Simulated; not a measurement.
Take IrO2 in the rutile structure (space group P4_2/mnm, No. 136; a = 4.5293 Å, c = 3.1799 Å) as the base. Axes: x, y, z lie along a, b, c of the conventional cell.

(Cell as relaxed with PBE.)

Levels (PAW, earlier PAW set): PBE (420 eV, without spin-orbit coupling); r2SCAN (500 eV, no spin-orbit coupling).

Each level relaxes its own structure.

```json
[
 {"base": "volume per atom", "PBE": "10.87 Å³", "r2SCAN": "10.61 Å³"},
 {"base": "lattice parameter a", "PBE": "4.529 Å", "r2SCAN": "4.488 Å"},
 {"base": "band gap", "PBE": "zero", "r2SCAN": "zero"}
]
```

It is then changed as follows: tensile biaxial strain of 0.27 % in the plane normal to [001], as in epitaxy on a mismatched substrate; the out-of-plane cell vector and the atoms relax.

| quantity | PBE | r2SCAN |
|---|---|---|
| shortest interatomic distance | 1.979 Å | [?] |
| pressure (mean of the normal stresses, compression positive) | -0.8 GPa | [?] |

Q: What does r2SCAN give?

A: 
- shortest interatomic distance, r2SCAN: 1.962 Å
- pressure (mean of the normal stresses, compression positive), r2SCAN: -0.9 GPa

PBE's shortest interatomic distance lies 0.017 Å above r2SCAN's (0.9 %). Neither level is exact; r2SCAN is the comparison here, not a measurement.

Without a gap, meshes like the base's 10×10×15 leave anisotropic stresses uncertain by several tenths of a GPa, and small strain energies with them. Whether these cells are dynamically stable was not tested. No Hubbard U is applied, and correlation can decide whether such a compound is a metal. The final runs are not spin-polarised.
